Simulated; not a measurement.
Pair distribution function (Al-Sc) of Al3Sc (Cu3Au type, fully ordered), cell Sc8Al24, started from the crystal [in the run: it stayed crystalline; mean temperature 772 K (target 800 K); density 2.91 g/cm³, volume +4 % from the start crystal's; 2×2×2 k-points, which a denser mesh shifts by 0.0 GPa in pressure and 0.04 eV/Å in forces], from MD at 772 K. Computed with PBE (plane waves, PAW). Volume per atom 17.97 Å³, mean pressure 0.0 GPa.

| r (Å) | g(r) |
|---|---|
| 1.90 | 0.00 |
| 1.94 | 0.00 |
| 1.98 | 0.00 |
| 2.02 | 0.00 |
| 2.06 | 0.00 |
| 2.10 | 0.00 |
| 2.14 | 0.00 |
| 2.18 | 0.00 |
| 2.22 | 0.00 |
| 2.26 | 0.00 |
| 2.30 | 0.00 |
| 2.34 | 0.00 |
| 2.38 | 0.00 |
| 2.42 | 0.00 |
| 2.46 | 0.00 |
| 2.50 | 0.00 |
| 2.54 | 0.02 |
| 2.58 | 0.15 |
| 2.62 | 0.33 |
| 2.66 | 0.81 |
| 2.70 | 1.62 |
| 2.74 | 2.87 |
| 2.78 | 4.67 |
| 2.82 | 5.92 |
| 2.86 | 6.67 |
| 2.90 | 7.72 |
| 2.94 | 7.61 |
| 2.98 | 7.18 |
| 3.02 | 6.04 |
| 3.06 | 4.92 |
| 3.10 | 3.66 |
| 3.14 | 2.50 |
| 3.18 | 1.53 |
| 3.22 | 0.98 |
| 3.26 | 0.52 |
| 3.30 | 0.23 |
| 3.34 | 0.12 |
| 3.38 | 0.07 |
| 3.42 | 0.03 |
| 3.46 | 0.01 |
| 3.50 | 0.00 |
| 3.54 | 0.00 |
| 3.58 | 0.00 |
| 3.62 | 0.00 |
| 3.66 | 0.00 |
| 3.70 | 0.00 |
| 3.74 | 0.00 |
| 3.78 | 0.00 |
| 3.82 | 0.00 |
| 3.86 | 0.00 |
| 3.90 | 0.00 |
| 3.94 | 0.00 |
| 3.98 | 0.00 |
| 4.02 | 0.00 |
| 4.06 | 0.00 |
| 4.10 | 0.00 |

### Question
From the above, determine where the first shell ends and the number of neighbours in it.

### Answer
g is nil from 3.5 to 4.1 Å, so any cut there serves; 4.0 Sc round each Al and 12.0 Al round each Sc in the shell, from n = 4πρ∫r²g(r)dr.
